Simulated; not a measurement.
Sensitivity of a calculation on ZnSnO3 (R3c, 10 atoms in the cell) to its settings

```xyz
10
Lattice="2.7405 1.5822 4.8567 -2.7405 1.5822 4.8567 0.0000 -3.1644 4.8567" Properties=species:S:1:pos:R:3 pbc="T T T"
Zn     0.0000     0.0000     4.1389
Zn     0.0000     0.0000    11.4240
Sn     0.0000     0.0000     0.0268
Sn     0.0000     0.0000     7.3119
O      1.8634    -0.1719     8.3180
O     -0.7829     1.6997     8.3180
O     -1.0805    -1.5278     8.3180
O     -1.6599     0.0544     5.8896
O      0.8771     1.4103     5.8896
O      0.7829    -1.4647     5.8896
```

Base run A: HSE06, PAW files made with PBE, self-consistent single point.

Its settings: basis.ecutwfc = 30.9 Ry; kpoints.mp_grid.grid = 3 3 3; hamiltonian.xc = hse06; hamiltonian.pseudopotentials = {kind: paw} (the program's default PAW files); scf.occupations.method = fixed.

The starting cell comes from a database of computed structures (which also holds hypothetical and non-ambient phases and stackings), without a prior relaxation at this level. Its lattice was rescaled by a random factor within 2.5 % of one. In the base run, with a pressure of about -19 GPa the cell is away from its equilibrium volume at this level. The program's pressure includes its estimate of the finite-basis (Pulay) stress.

ΔF is the free energy per atom less that of run A. A dash stands where there is no value to compare (another energy zero or no entropy term, no result, no spin, no clean gap, or a mesh too coarse for one). Absolute energies have different zeros for different potentials, functionals, Hubbard and dispersion terms and are not compared across them.

Run A gave: pressure (GPa) -18.65; largest force (eV/Å) 0.307; gap on the mesh (eV) 2.142.

Runs:
- B: hamiltonian.xc: hse06 → pbe [PBE]
- C: hamiltonian.xc: hse06 → pbe0 [PBE0]
- D: scf.convergence.dr2_threshold: default (1e-07 eV) → 1e-06 eV
- E: basis.precision: default → f64
- F: scf.mixing.algorithm: default (the program chose MSR1) → anderson; scf.mixing.beta: default → 0.5

### Question
What does run C change against A?

### Answer
The pressure goes from -18.65 to -18.89 GPa, the largest force hardly changes (0.307 to 0.305 eV/Å) and the gap on the mesh goes from 2.142 to 2.842 eV.

```
run  ΔF (meV/atom)  pressure (GPa)  largest force (eV/Å)  gap on the mesh (eV)
---  -------------  --------------  --------------------  --------------------
A             0.00          -18.65                 0.307                 2.142
B                –          -10.93                 0.077                 0.601
C                –          -18.89                 0.305                 2.842
D             0.00          -18.65                 0.307                 2.142
E             0.00          -18.65                 0.307                 2.142
F             0.00          -18.65                 0.307                 2.142
```

Keys are those of the program.
